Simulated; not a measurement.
# Response to strain in MoSe2

The parent structure is MoSe2 in the 2H-MoS2 type structure (space group P6_3/mmc, No. 194; layered, stacked along the Cartesian z axis).

```xyz
6
Lattice="3.2278 0.0000 0.0000 -1.6139 2.7954 0.0000 0.0000 0.0000 12.3469" Properties=species:S:1:pos:R:3 pbc="T T T"
Mo     0.0000     1.8636     3.0867
Mo     1.6139     0.9318     9.2602
Se     0.0000     1.8636     7.5897
Se     1.6139     0.9318     1.4163
Se     1.6139     0.9318     4.7572
Se     0.0000     1.8636    10.9307
```

Cartesian axes are those of the cell as printed.

Strains are applied to the cell and any free atomic positions relax.

Levels (PAW): PBEsol-D3(BJ) (420 eV, scalar-relativistic without spin-orbit coupling); r2SCAN (500 eV, scalar-relativistic without spin-orbit coupling); HSE06 (420 eV, spin-orbit coupling left out).

Band gaps by level, all at the geometries relaxed with PBEsol-D3(BJ):

```
case                            PBEsol-D3(BJ)   r2SCAN    HSE06
------------------------------  -------------  -------  -------
base                                  0.54 eV  0.69 eV  1.02 eV
isotropic strain +1.34 %              0.62 eV        …        …
isotropic strain +3.28 %              0.72 eV  0.86 eV  1.24 eV
uniaxial strain ε_zz = +4.87 %        0.83 eV        …  1.36 eV
```

Complete the table.


- isotropic strain +1.34 %, r2SCAN: 0.77 eV
- isotropic strain +1.34 %, HSE06: 1.13 eV
- uniaxial strain ε_zz = +4.87 %, r2SCAN: 0.99 eV

Single points use the geometry relaxed with PBEsol-D3(BJ). The hybrid gap comes from the SCF mesh plus the semilocal run's edge points and a few special points and is an upper bound. Whether these cells are dynamically stable was not tested.
